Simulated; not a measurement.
Partial pair distribution functions of a relaxed model of amorphous silicon (Si64), broadened by 0.06 Å; density 2.34 g/cm³. Computed with PBE, scalar-relativistic without spin-orbit coupling (plane waves to 420 eV, PAW).

A CHGNet melt-quench gave the starting glass, which DFT then relaxed. The hot cell started wider than the set density and was brought back towards it in steps. It is the lowest in DFT energy of 2 quenches. It is a model cell: composition and starting density were chosen by hand, and all elements were melted together. No dispersion term was used. A short ab initio anneal came between quench and relaxation. Its density started from a set value of 2.34 and ended at 2.34 g/cm³. The quench (nominally 120 K/ps over its main leg) was far faster than any real one, so the model tends to hold more defects than a real film. A cell of this size samples the disorder only roughly. The volume was held where the preparation left it and the shape relaxed, at a PBE pressure of 2.5 GPa. Stress components on the final sampling reach 2.6 GPa. On a 2×2×2 Γ-centred mesh force components of up to 0.27 eV/Å stay, since the relaxation ran on one k-point at (1/4, 1/4, 1/4).

```tsv
r (Å)	g Si-Si
2.10	0.01
2.20	0.67
2.30	4.63
2.40	4.84
2.50	1.09
2.60	0.18
2.70	0.09
2.80	0.05
2.90	0.03
3.00	0.11
3.10	0.31
3.20	0.35
3.30	0.57
3.40	0.87
3.50	1.22
3.60	1.71
3.70	1.86
3.80	1.78
3.90	1.60
4.00	1.58
4.10	1.30
4.20	1.09
4.30	1.07
4.40	0.88
4.50	0.78
4.60	0.69
4.70	0.61
4.80	0.76
4.90	0.75
5.00	0.81
5.10	0.94
```

Within 2.70 Å each Si has 4.06 Si neighbours on average.
